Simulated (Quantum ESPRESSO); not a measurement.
Quantum ESPRESSO run on MgZrF₆ (Fm-3m, 8 atoms in the cell): self-consistent single point.

Method of the run: LDA (PZ)+U, GBRV 1.5 ultrasoft (LDA) pseudopotentials (plane waves; Quantum ESPRESSO).

```yaml
crystal:
  lattice:
    - [-3.98801, 0.00000, 3.98801]
    - [0.00000, 3.98801, 3.98801]
    - [-3.98801, 3.98801, 0.00000]
  atoms:
    - { symbol: Mg, position: [0.50000, 0.50000, 0.50000] }
    - { symbol: Zr, position: [0.00000, 0.00000, 0.00000] }
    - { symbol: F, position: [0.74762, 0.25238, 0.25238] }
    - { symbol: F, position: [0.25238, 0.74762, 0.74762] }
    - { symbol: F, position: [0.25238, 0.74762, 0.25238] }
    - { symbol: F, position: [0.74762, 0.25238, 0.74762] }
    - { symbol: F, position: [0.25238, 0.25238, 0.74762] }
    - { symbol: F, position: [0.74762, 0.74762, 0.25238] }
```

Reference input (self-consistent single point, DFT, LDA (PZ), plane waves, GBRV 1.5 ultrasoft (LDA) pseudopotentials): ecutwfc = 40 Ry; ecutrho = 320 Ry; occupations = smearing; smearing = fermi-dirac; degauss = 0.000734986 Ry; potentials = {Mg: mg_lda_v1.4.uspp.F.UPF, Zr: zr_lda_v1.uspp.F.UPF, F: f_lda_v1.4.uspp.F.UPF}; K_POINTS = automatic 6 6 6 0 0 0; conv_thr = 1e-10 Ry. This run's input differs from it in these lines:

```diff
@@ -37,2 +37,4 @@
 6 6 6  0 0 0
+HUBBARD {ortho-atomic}
+U Zr-4d 6
```

Log, with long lists cut:

```
     Self-consistent Calculation

     iteration #  1     ecut=    40.00 Ry     beta= 0.70

     =================== HUBBARD OCCUPATIONS ===================
     ------------------------ ATOM    2 ------------------------
     Tr[ns(  2)] =   1.08055
     eigenvalues:
       0.076  0.076  0.076  0.156  0.156

     Number of occupied Hubbard levels =    1.0805

     negative rho (up, down):  6.393E-02 0.000E+00

     total energy              =    -516.00927815 Ry
     estimated scf accuracy    <       1.24540718 Ry

     iteration #  2     ecut=    40.00 Ry     beta= 0.70

     negative rho (up, down):  6.503E-02 0.000E+00

   [... lines left out ...]
     estimated scf accuracy    <       1.65295073 Ry

     iteration #  3     ecut=    40.00 Ry     beta= 0.70

     negative rho (up, down):  6.601E-02 0.000E+00

     total energy              =    -516.58158324 Ry
     estimated scf accuracy    <       0.01582855 Ry

   [... 4 blocks of this kind left out ...]

     iteration #  8     ecut=    40.00 Ry     beta= 0.70

     negative rho (up, down):  6.665E-02 0.000E+00

     total energy              =    -516.58555009 Ry
     estimated scf accuracy    <          3.6E-09 Ry

     iteration #  9     ecut=    40.00 Ry     beta= 0.70

     negative rho (up, down):  6.665E-02 0.000E+00
     End of self-consistent calculation

     =================== HUBBARD OCCUPATIONS ===================
     ------------------------ ATOM    2 ------------------------
     Tr[ns(  2)] =   1.67250
     eigenvalues:
       0.131  0.131  0.131  0.222  0.222

     Number of occupied Hubbard levels =    1.6725

     the Fermi energy is     0.8663 ev

!    total energy              =    -516.58555009 Ry
     estimated scf accuracy    <          7.0E-11 Ry
     smearing contrib. (-TS)   =       0.00000000 Ry
     internal energy E=F+TS    =    -516.58555009 Ry

     Hubbard energy            =       0.30271238 Ry

     convergence has been achieved in   9 iterations

     negative rho (up, down):  6.665E-02 0.000E+00

     Forces acting on atoms (cartesian axes, Ry/au):

   [... lines left out ...]
     Total force =     0.019477     Total SCF correction =     0.000005
   [... lines left out ...]

     negative rho (up, down):  6.665E-02 0.000E+00
          total   stress  (Ry/bohr**3)                   (kbar)     P=      -17.06
  -0.00011594  -0.00000000   0.00000000          -17.06       -0.00        0.00
  -0.00000000  -0.00011594   0.00000000           -0.00      -17.06        0.00
  -0.00000000   0.00000000  -0.00011594           -0.00        0.00      -17.06

   JOB DONE.
```

The run converged in 9 iterations. Against the reference run the pressure goes from -3.96 to -1.71 GPa, the force on each F atom reverses, from 0.249 eV/Å towards Zr to 0.204 eV/Å away from it, and the gap on the mesh goes from 6.812 to 7.253 eV.

The starting cell comes from a database of computed structures (which also holds hypothetical and non-ambient phases and stackings), without a prior relaxation at this level. Spin polarisation is off. The U value is a test value, and the 4d shell of Zr⁴⁺ on which it acts is formally empty.

Cost on one core of a shared machine: roughly 2 min.
